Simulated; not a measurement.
A self-consistent single point of MnSiNi (P6_3/mmc, 6 atoms in the cell) with the unnamed code.

Method: LDA (PW92), PAW files made with PBE (plane waves; the unnamed code).

The change in words: lattice scaled by 0.98. Reference geometry:
```
MnSiNi
1.0
    4.05641     0.00000     0.00000
   -2.02820     3.51295     0.00000
    0.00000     0.00000     4.84422
Mn Si Ni
2 2 2
Direct
  0.66667   0.33333   0.75000
  0.33333   0.66667   0.25000
  0.33333   0.66667   0.75000
  0.66667   0.33333   0.25000
  0.00000   0.00000   0.50000
  0.00000   0.00000   0.00000
```
Moments meant for the start (each program seeds them in its own way; μB, in the order of the atoms Mn Mn Si Si Ni Ni): 4.0 4.0 0.0 0.0 0.0 0.0.

Reference input (self-consistent single point, DFT, LDA (PW92), plane waves, PAW files made with PBE): basis.ecutwfc = 420 eV; kpoints.mp_grid.grid = 6 6 5; hamiltonian.xc = lda; hamiltonian.pseudopotentials = {kind: paw} (the program's default PAW files); magnetization.spin_polarized = true; scf.occupations.method = gaussian; scf.occupations.width = 0.136 eV. This run's input differs from it in these lines:

```diff
@@ -2,11 +2,11 @@
   lattice:
-    - [4.056410, 0.000000, 0.000000]
-    - [-2.028205, 3.512954, 0.000000]
-    - [0.000000, 0.000000, 4.844220]
+    - [3.975282, 0.000000, 0.000000]
+    - [-1.987641, 3.442695, 0.000000]
+    - [0.000000, 0.000000, 4.747336]
   atoms:
-    - { symbol: Mn, position_ang: [2.028207, 1.170983, 3.633165], spin: 4.0 }
-    - { symbol: Mn, position_ang: [-0.000002, 2.341971, 1.211055], spin: 4.0 }
-    - { symbol: Si, position_ang: [-0.000002, 2.341971, 3.633165] }
-    - { symbol: Si, position_ang: [2.028207, 1.170983, 1.211055] }
-    - { symbol: Ni, position_ang: [0.000000, 0.000000, 2.422110] }
+    - { symbol: Mn, position_ang: [1.987643, 1.147564, 3.560502], spin: 4.0 }
+    - { symbol: Mn, position_ang: [-0.000002, 2.295131, 1.186834], spin: 4.0 }
+    - { symbol: Si, position_ang: [-0.000002, 2.295131, 3.560502] }
+    - { symbol: Si, position_ang: [1.987643, 1.147564, 1.186834] }
+    - { symbol: Ni, position_ang: [0.000000, 0.000000, 2.373668] }
     - { symbol: Ni, position_ang: [0.000000, 0.000000, 0.000000] }
```

The program printed (abridged):

```
SCF iter   1: F=—  HF=-20447.257885 eV  |F-HF|=—  |Δ(HF+E_count)|=         —  Δρ=1.91e-1 (↑1.91e-1 ↓1.28e-1)  dr2=4.86e0  dr2_m=1.40e1  M=2.919 μB ∫|m|=3.197 μB  β_m=0.30  ethr=3.10e-3  ⟨swp⟩=6.4  Hψ=7824  notcnv=0  defer=16
Mixer restart at iter 1: flushing history
all-band conjugate gradients solve this SCF's bands
preconditioner: auto → Kerker (q_TF=auto, 2.788 Å⁻¹)
   [... lines left out ...]
SCF iter  13: F=—  HF=-20448.391634 eV  |F-HF|=—  |Δ(HF+E_count)|=   2.80e-8  Δρ=8.42e-6 (↑8.42e-6 ↓2.27e-6)  dr2=4.05e-8  dr2_m=9.94e-9  M=2.621 μB ∫|m|=2.905 μB  β_m=0.97  ethr=1.52e-9  ⟨swp⟩=2.0  Hψ=2996  notcnv=0  defer=209
SCF iter  14: F=-20448.391634 eV  HF=-20448.391634 eV  |F-HF|=7.96e-8  |Δ(HF+E_count)|=   1.78e-8  Δρ=6.50e-6 (↑6.50e-6 ↓6.34e-6)  dr2=8.43e-8  dr2_m=4.66e-11  M=2.622 μB ∫|m|=2.905 μB  ethr=5.47e-11  ⟨swp⟩=7.8  Hψ=8598  notcnv=0
SCF 1 converged in 14 iterations: F = -20448.391634 eV  dr2 = 8.43e-8
Magnetization: 2.6216 μB (38.3108 up, 35.6892 down)
Absolute magnetization: 2.9074 μB (∫|ρ↑−ρ↓|, with the PAW one-centre terms)
Spin contamination: 0.0742 ħ² per cell (⟨S²⟩ above its minimum at these occupations)
Per-site moments (μB) at R_I (Å): [(1.1599781859404694, 0.9467411523909643), (1.159978185940469, 0.9467411523909643), (-0.029443096472934076, 0.9467411523909643), (-0.029443096472933982, 0.9467411523909643), (0.11573432064800603, [...]
Free energy (F): -20448.391634 eV
Internal energy: -20448.337029 eV  (E = F + TS)
E sigma→0 (E₀):  -20448.364331 eV
Entropy (-TS):   -0.054605 eV (-9.101 meV/atom)
Fermi energy:    17.347051 eV
--- Forces (eV/Å), atoms counted from 1 ---
  atom   1  Mn    -0.00000000    -0.00000000     0.00000000
   [... zero for the other atoms too ...]
--- Stress (GPa, compression-positive) ---
       -4.841384       0.000000       0.000000
        0.000000      -4.841384       0.000000
        0.000000       0.000000      -4.829715
  P = ⅓ Tr σ = -4.8375 GPa (-48.375 kbar)
  The stress holds the Pulay correction. Without it, at fixed plane waves, as pw.x and ABINIT print it: P = -4.9680 GPa
```

The run converged in 14 iterations. Against the reference run the free energy falls by 41.4 meV/atom, the pressure goes from -13.97 to -4.84 GPa and the size of the net moment goes from 0.63 to 0.44 μB/atom.

The starting cell comes from a database of computed structures (which also holds hypothetical and non-ambient phases and stackings), without a prior relaxation at this level. For this run, on top of that: lattice scaled by 0.98. The magnetic order is the one reached from the typed start; others were not searched systematically. With a pressure of about -5 GPa the cell is away from its equilibrium volume at this level. The unnamed code's pressure includes its estimate of the finite-basis (Pulay) stress.

Keys are those of the unnamed code.
